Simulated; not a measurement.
wurtzite GaN, (10-10) cell, strained to GaN -1.0% (held in plane at the lattice of GaN strained by -1 %): strain -1.00 and -1.00 % in plane, +0.62 % along the normal after relaxing.

```xyz
8
Lattice="3.1859 0.0000 0.0000 0.0000 5.1913 0.0000 0.0000 0.0000 5.6086" Properties=species:S:1:pos:R:3 pbc="T T T"
Ga     0.0000    -0.0052    -0.0024
N      0.0000     1.9571    -0.0088
Ga     1.5930     2.5905     0.9372
N      1.5930     4.5527     0.9436
Ga     1.5930    -0.0052     2.8019
N      1.5930     1.9571     2.7955
Ga     0.0000     2.5905     3.7415
N      0.0000     4.5527     3.7479
```

Values marked by level come from PBE (plane waves to 420 eV, PAW); r2SCAN (plane waves to 500 eV, PAW); PBE with spin-orbit coupling (plane waves to 420 eV, PAW); HSE06 (plane waves to 420 eV, PAW); HSE06 with spin-orbit coupling (plane waves to 420 eV, PAW). Geometries and values that name no level are of the first. Values not marked SOC have no spin–orbit coupling; PBE gaps are too small against experiment. Its k-point mesh 10×6×6, Fermi–Dirac width 0.01 eV. HSE06 ran on meshes of its own (6×4×4, 5×3×3); its edges and gaps are taken over the mesh and over extra points off it, mostly where PBE has its edges.

All levels ran on one geometry.

```csv
level,mesh,gap (eV),valence edge over the mean potential (eV),conduction edge (eV)
PBE,10×6×6,1.78,4.29,6.07
r2SCAN,10×6×6,2.19,4.02,6.21
HSE06,6×4×4,[?],[?],[?]
PBE+SOC,10×6×6,1.78,4.29,6.07
HSE06+SOC,5×3×3,[?],[?],[?]
```

Question: Fill in the missing entries.

Answer: 
- HSE06, gap (eV): 3.02
- HSE06, valence edge over the mean potential (eV): 3.47
- HSE06, conduction edge (eV): 6.49
- HSE06+SOC, gap (eV): 3.03
- HSE06+SOC, valence edge over the mean potential (eV): 3.47
- HSE06+SOC, conduction edge (eV): 6.50
